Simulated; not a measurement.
**Cubic perovskite TlCdF3**

Method: PBE+SOC (PAW).

Settings: plane-wave cutoff 520 eV, 8×8×8 k mesh, Fermi–Dirac smearing 0.01 eV, PAW data made under PBE.

Cell (measured lattice):

```cif
data_CdF3Tl
_chemical_formula_sum 'Tl1 Cd1 F3'
_space_group_name_H-M_alt 'Pm-3m'
_space_group_IT_number 221
_space_group_name_Hall '-P 4 2 3'
_cell_length_a 4.40000
_cell_length_b 4.40000
_cell_length_c 4.40000
_cell_angle_alpha 90.000
_cell_angle_beta 90.000
_cell_angle_gamma 90.000
loop_
_atom_site_label
_atom_site_type_symbol
_atom_site_symmetry_multiplicity
_atom_site_Wyckoff_symbol
_atom_site_fract_x
_atom_site_fract_y
_atom_site_fract_z
_atom_site_occupancy
Tl1 Tl 1 a 0.00000 0.00000 0.00000 1
Cd1 Cd 1 b 0.50000 0.50000 0.50000 1
F1 F 3 c 0.00000 0.50000 0.50000 1
```

- band gap: 3.62 eV (indirect)
- smallest direct gap on the k points sampled: 4.08 eV
- direct gap at Γ: 6.53 eV

Note: cell and atoms aren't relaxed at this level (pressure 3.9 GPa).

Static lattice: no zero-point or thermal effects.

It cost about 90 core-seconds (a rough figure) of CPU time.
